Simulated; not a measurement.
Consider a (11-20) superlattice of 4 layers of ZnS and 6 of ZnSe (both in the wurtzite type), in-plane lattice that of ZnSe; the cell holds Zn20S8Se12 (ZnS and ZnSe held in this type, which need not be the stable form). Offsets are the edge of ZnSe less that of ZnS.

Methods: PBE (plane waves to 420 eV, PAW); HSE06 (plane waves to 420 eV, PAW). Geometries and values that name no level are of the first. No spin–orbit coupling; PBE gaps are too small against experiment. Its k-point mesh 4×4×2, Fermi–Dirac width 0.01 eV. HSE06 ran on meshes of its own (3×3×5); its edges and gaps are taken over the mesh and over extra points off it, mostly where PBE has its edges.

Q: Predict its period, gap and valence-band offset.

A: 
* **period**: 19.57 Å
* **in-plane lattice vectors**: 7.010 and 6.647 Å (the second along the wurtzite c axis)
* **strain of bulk ZnS held on this lattice, in plane and along the normal**: +5.26 and +5.41 %, then -3.25 %
* **PBE gap of the superlattice over the mesh and listed points off it**: 1.27 eV
* **valence offset, ZnSe less ZnS (PBE)**: +0.31 eV
* **valence offset, ZnSe less ZnS (HSE06 edges on the PBE line-up)**: +0.37 eV
